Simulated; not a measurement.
Step by step: reaction energy

We look at the reaction energy. Reaction: GeO2 (quartz type) + Ge (diamond) → 2 GeO (gas). Negative: the products are lower in energy.

GeO2 (quartz type, P3₂21), 9 atoms in the cell. Conventional cell: a = 5.0918 Å, b = 5.0918 Å, c = 5.7685 Å, α = 90.00°, β = 90.00°, γ = 120.00°.

Method: PAW, neutral cells at 0 K with nuclei at rest, on structures from PBE. The program runs with its PAW set soft_1. A dispersion term (D3(BJ), or D4 for r2SCAN) was computed beside these levels and is taken off wherever the name lacks it.

Total energies of the cells in eV, at zero smearing width. They compare only within one column; the weights balance every element.

```
cell                atoms  weight           PBE
------------------  -----  ------  ------------
GeO2 (quartz type)      9      −1  -16289.05412
Ge (diamond)            2    −3/2   -8589.97761
GeO (gas)               2      +6   -4860.44029
```

PBE: − (-16289.05412) − 3/2 × (-8589.97761) + 6 × (-4860.44029) = 11.379 eV; dividing by 3 gives 3.79 eV.

What follows from the PBE value: Per mole of the reaction as written, 3.793 eV × 96.485 = 366.0 kJ.
